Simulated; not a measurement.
Ru on the (0001) surface of wurtzite GaN (2x2 with 3 H on 4 top atoms; a constructed slab, bottom: 3 H on 4 bottom sites), one in a cell of 36 Å², energies for each. Energies are against an atom of hcp Ru, without zero-point or thermal terms; each row is named by its start. No converged result for: 2 more starts.

Host crystal: wurtzite GaN, with a band gap (PBE, scalar-relativistic without spin-orbit coupling).

Method: PBE (plane waves to 420 eV, PAW).

Set-up: 47 atoms, 13.8 Å thick at the start with caps and adatoms under the adsorbate (thin: gaps and levels are the slab's own); mesh 4x4x1; 0.01 eV smearing; dipole correction on; 23 atoms held, the rest relaxed; each run with such symmetry as its start has; spin-polarised, no spin-orbit, no U, no dispersion correction.

A negative adsorption energy means that the adsorbate is more stable on the surface than in its reference. Starts that drift may end in the same place. Heights count from the host atoms within 0.3 Å of the top one. Moments of ungapped slabs depend on the mesh.

```
starting site                                                        E_ads (eV)  height (Å)  nearest host atom (Å)   bonded to  change of the vacuum step (eV)  lateral drift (Å)  moment (μB)
-------------------------------------------------------------------  ----------  ----------  ---------------------  ----------  ------------------------------  -----------------  -----------
hollow H-H-H                                                               3.01        0.13                 H 1.74  3 Ga + 3 H                           -0.73                0.0          2.0
hollow beside H (the adsorbate took H from the surface, giving HRu)        3.17        0.00                      –  3 Ga + 2 H                           -0.51                0.8          1.9
bridge H-H (span 3.2 Å)                                                    3.01        0.13                 H 1.74  3 Ga + 3 H                           -0.73                0.9          2.0
```
